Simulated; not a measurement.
**Cohesive energy of rock-salt LuN at several levels of theory**

No measured value is used here.

Task: Put these levels in order of the cohesive energy that they give for rock-salt LuN, smallest first: LDA, PBE, PBE-D3(BJ), PBEsol.

Result: PBE (6.48 eV/atom), PBE-D3(BJ) (6.82 eV/atom), PBEsol (6.97 eV/atom), LDA (7.55 eV/atom)

Unless a cell is named, each level is at its own relaxed cell (LDA 12.62, PBE 13.50, PBEsol 12.99, PBE-D3(BJ) 13.17 Å³/atom).

Density-functional levels without +SOC have no spin–orbit coupling, which shifts binding energies of heavy elements. Each level is taken at its own relaxed cell. The program's density-functional and Hartree–Fock values are scalar-relativistic unless marked +SOC, with PAW data made under PBE.
